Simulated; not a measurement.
The starting structures come from a database of crystals and need not be the phases stable at ambient conditions.

**Evanescent states of HgO (P3_121, not sure to be the ambient phase, 6 atoms a cell, 17.1 Å³ an atom, -3 GPa at this level) along the normal of (100)**

Method: PBEsol (plane waves, PAW).

No gap correction and no spin-orbit coupling.

Energies count from the valence-band top; κ is the least over a 8×4 mesh across the current.

```
E (eV)  κ (1/Å)  where
------  -------  -----
0.04      0.148  off Γ
0.12      0.208  off Γ
0.20      0.240  off Γ
0.28      0.262  off Γ
0.36          ?  off Γ
0.44          ?  off Γ
0.52          ?  off Γ
0.60          ?  off Γ
0.68          ?  off Γ
0.76          ?  off Γ
0.84          ?      Γ
0.92          ?      Γ
1.00          ?      Γ
1.08      0.244      Γ
1.16      0.222      Γ
1.24      0.192      Γ
1.32      0.142      Γ
```

Question: Complete the blanks.

Answer: 
- 0.36, κ (1/Å): 0.278
- 0.44, κ (1/Å): 0.291
- 0.52, κ (1/Å): 0.301
- 0.60, κ (1/Å): 0.309
- 0.68, κ (1/Å): 0.309
- 0.76, κ (1/Å): 0.302
- 0.84, κ (1/Å): 0.292
- 0.92, κ (1/Å): 0.278
- 1.00, κ (1/Å): 0.263
